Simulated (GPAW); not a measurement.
Variants of one calculation on Nb (Im-3m, 1 atom in the cell)

```xyz
1
Lattice="-1.6708 1.6708 1.6708 1.6708 -1.6708 1.6708 1.6708 1.6708 -1.6708" Properties=species:S:1:pos:R:3 pbc="T T T"
Nb     0.0000     0.0000     0.0000
```

Base run A: PBE, GPAW PAW datasets PBE (gpaw-data 1.0.1) in GPAW 25.7.0, self-consistent single point.

Its settings: mode = pw; ecut = 600 eV; xc = PBE; kpts = 9 9 9; mesh shift (steps) = 0 0 0; occupations.name = fermi-dirac; occupations.width = 0.05 eV; nbands = -5; convergence.density = 1e-05 e/electron; convergence.energy = 1e-05 eV/electron; symmetry.symmorphic = false; symmetry.tolerance = 0.0005; maxiter = 150.

The starting cell comes from a database of computed structures (which also holds hypothetical and non-ambient phases and stackings), without a prior relaxation at this level. Its lattice was rescaled by a random factor within 2.5 % of one. Spin polarisation is off. In the base run, with a pressure of about -6 GPa the cell is away from its equilibrium volume at this level.

ΔF is the free energy per atom less that of run A. 

Runs:
- B: symmetry.symmorphic: false → default; symmetry.tolerance: 0.0005 → default; symmetry: default → off
- C: ecut: 600 eV → 900 eV
- D: nbands: -5 → -64
- E: occupations.width: 0.05 eV → 0.2 eV
- F: convergence.energy: 1e-05 eV/electron → 8e-08 eV/electron; convergence.eigenstates: default → 8e-12
- G: occupations.width: 0.05 eV → 0.8 eV
- H: kpts: 9 9 9 → 8 8 8; kpts_shift: 0 0 0 → 0.5 0.5 0.5
- I: occupations.width: 0.05 eV → 0.1 eV
- J: mixer.beta: default → 0.2
- K: maxiter: 150 → default
- L: eigensolver: default → cg
- M: mixer.beta: default → 0.05; mixer.weight: default → 100

```csv
run,ΔF (meV/atom),pressure (GPa),k-points
A,0.00,-5.52,35
B,0.00,-5.52,729
C,-0.88,-5.47,35
D,0.00,-5.52,35
E,-80.0,-4.56,35
F,0.00,-5.52,35
G,-1195.2,6.27,35
H,38.9,-5.30,26
I,-16.2,-5.42,35
J,0.00,-5.52,35
K,0.00,-5.52,35
L,0.00,-5.51,35
M,0.00,-5.52,35
```

Run E against A: The free energy falls by 80.0 meV/atom and the pressure goes from -5.52 to -4.56 GPa.

Run G against A: The free energy drops by 1.20 eV/atom and the pressure goes from -5.52 to 6.27 GPa.

Run H against A: The free energy rises by 38.9 meV/atom and the pressure goes from -5.52 to -5.30 GPa. This is a sampling error, not physics: at a width of 0.05 eV the k-point mesh is not converged to this level, so the smaller shifts with smearing width may also depend on the mesh.
